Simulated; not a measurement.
## A computed series for Sn: point defects

Consider a 16-atom supercell of Sn in the diamond structure (space group Fd-3m, No. 227) at its relaxed geometry.

```xyz
16
Lattice="0.0000 6.6554 6.6554 6.6554 0.0000 6.6554 6.6554 6.6554 0.0000" Properties=species:S:1:pos:R:3 pbc="T T T"
Sn     1.6638     1.6638     1.6638
Sn     4.9915     4.9915     1.6638
Sn     4.9915     1.6638     4.9915
Sn     8.3192     4.9915     4.9915
Sn     1.6638     4.9915     4.9915
Sn     4.9915     8.3192     4.9915
Sn     4.9915     4.9915     8.3192
Sn     8.3192     8.3192     8.3192
Sn     0.0000     0.0000     0.0000
Sn     3.3277     3.3277     0.0000
Sn     3.3277     0.0000     3.3277
Sn     6.6554     3.3277     3.3277
Sn     0.0000     3.3277     3.3277
Sn     3.3277     6.6554     3.3277
Sn     3.3277     3.3277     6.6554
Sn     6.6554     6.6554     6.6554
```

One neutral defect a cell, atoms relaxed at fixed cell.

Level of theory: PBE (plane waves to 420 eV, PAW, spin-orbit coupling left out).

| change | largest displacement of a host atom from its site in the perfect cell | pressure |
|---|---|---|
| perfect supercell | – | 0.0 GPa |
| Sb on a Sn site | 0.06 Å | 0.6 GPa |
| Ge on a Sn site | … | … |
| Cd on a Sn site | 0.06 Å | … |
| H interstitial (started 2.88 Å from the nearest host atom), symmetric start | 0.05 Å | -0.1 GPa |
| Sn vacancy, symmetric start | 0.12 Å | -0.9 GPa |

Task: What belongs in the blanks?

Result: 
- Ge on a Sn site, largest displacement of a host atom from its site in the perfect cell: 0.10 Å
- Ge on a Sn site, pressure: -0.8 GPa
- Cd on a Sn site, pressure: -0.2 GPa

In so small a cell the defect repeats every 9.4 Å: this is an ordered compound, not a dilute defect. Defects with a symmetric start kept the site's symmetry and may sit on a saddle; the others started slightly shaken. All final runs are without spin polarisation.

The program is a code for electronic structure.
